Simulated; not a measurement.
The structure below was relaxed with Kohn–Sham DFT with the r2SCAN+rVV10 functional, run with PAW and 500 eV plane waves, spin-orbit coupling left out.

```xyz
6
Lattice="3.1700 0.0000 0.0000 -1.5850 2.7453 0.0000 0.0000 0.0000 12.4918" Properties=species:S:1:pos:R:3 pbc="T T T"
S      0.0000     1.8302     1.5602
W      1.5850     0.9151     3.1229
S      0.0000     1.8302     4.6857
S      1.5850     0.9151     7.8061
W      0.0000     1.8302     9.3688
S      1.5850     0.9151    10.9316
```

**Question.** Find the space group and the Wyckoff positions.

**Answer.** Space group P6₃/mmc (No. 194); a = 3.1700 Å, b = 3.1700 Å, c = 12.4918 Å, α = 90.00°, β = 90.00°, γ = 120.00°

```tsv
atom	site	symmetry	x	y	z
S	4f	3m.	0.3333	0.6667	0.1249
W	2d	-6m2	0.6667	0.3333	0.2500
```

**Question.** Describe the coordination.

**Answer.** The crystal has 6 atoms in its conventional cell. Cell: a = b = 3.170 Å, c = 12.492 Å, α = β = 90.00°, γ = 120.00°. S is surrounded by 3 W at 2.407 Å (trigonal pyramidal). W is surrounded by 6 S at 2.407 Å (trigonal prismatic). (Neighbours: up to the widest gap in distance over summed covalent radii, below 1.35, at either atom; cation-cation and far metal-metal contacts left out.)

With W present, leaving out spin-orbit coupling can shift gaps and masses markedly. Gaps are read on the SCF mesh and a high-symmetry path. Relaxations keep the symmetry of their start, so a distortion to a lower symmetry or another phase is not found.
